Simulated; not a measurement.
Consider InSb in the zinc blende structure (space group F-43m, No. 216; a = 6.5189 Å). Axes: x, y, z lie along the cube axes.

Method: PBEsol (plane waves to 420 eV, PAW, scalar-relativistic without spin-orbit coupling).

For the base:

```
Property                        Result
-----------------------------  -------
Pressure                       0.0 GPa
Shortest interatomic distance  2.823 Å
```

Perturbation: a pure shear with ε_xy = ε_yx = 0.0114, atoms relaxed at fixed cell.

Task: What does the calculation give for the energy relative to the base, valley order, pressure and shortest interatomic distance after the change?

Result: The energy goes up by 1.5 meV/atom; the valley order (the lowest conduction-band minima on the path, energy above the VBM, named in the base's zone) is Γ 0.01 eV; L along [1-1-1] 0.28 eV; L along [111] 0.47 eV; a point along [001], about 0.8 Å⁻¹ from Γ 1.06 eV; the pressure (mean of the normal stresses, compression positive) remains 0.0 GPa; the shortest interatomic distance shrinks by 0.007 Å, from 2.823 Å to 2.816 Å.

At this level unstrained InSb wrongly has no gap: the s-like level at Γ lies below the p-like triplet, which holds both band edges. The Γ minimum after the shear is thus a p-like level split off by the strain, not the s-like conduction valley of real InSb, which is a narrow-gap semiconductor. Spin-orbit coupling, missing from the scalar runs, also matters for these levels. The cells carry an imposed strain or load. Stability against distortions was not tested. The final runs are not spin-polarised.

The program is a quantum-chemistry and plane-wave code.
